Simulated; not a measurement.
# Lattice thermal conductivity of CdS (zinc blende, F-43m)

Method: the phonon Boltzmann equation with three-phonon and isotope scattering; PBEsol functional, plane-wave PAW; third-order constants from a 54-atom supercell out to 5.3 Å, harmonic mesh 6×6×6, k mesh 6×6×6, scattering mesh 15×15×15. The cell was generated from a structure type, relaxed within its symmetry, and need not be the phase found at ambient conditions. Dynamical quadrupoles are not included in the interpolation of the phonons between the solved wave vectors. Unless called populations, κ holds the coherence term between modes besides the Boltzmann populations.

| T (K) | κ (W/m/K) | κ, relaxation time | coherences (mean) |
|---|---|---|---|
| 100 | 73 | 69 | 0.046 |
| 150 | 45 | 43 | 0.069 |
| 200 | 33 | 31 | 0.079 |
| 250 | 26 | 25 | 0.082 |
| 300 | 22 | 21 | 0.081 |
| 400 | 17 | 16 | 0.076 |
| 500 | 14 | 13 | 0.072 |
| 600 | 11 | 10 | 0.069 |
| 800 | 8.7 | 8.0 | 0.066 |

The highest phonon frequency is 8.9 THz. The exponent n of κ ∝ T⁻ⁿ above 300 K comes out as 0.95.

Four-phonon, boundary and defect scattering are left out; adding them would lower the computed value.

Whether this phase is the stable one at each condition was not tested.

The PAW data sets were generated under PBE and serve the other functionals too.
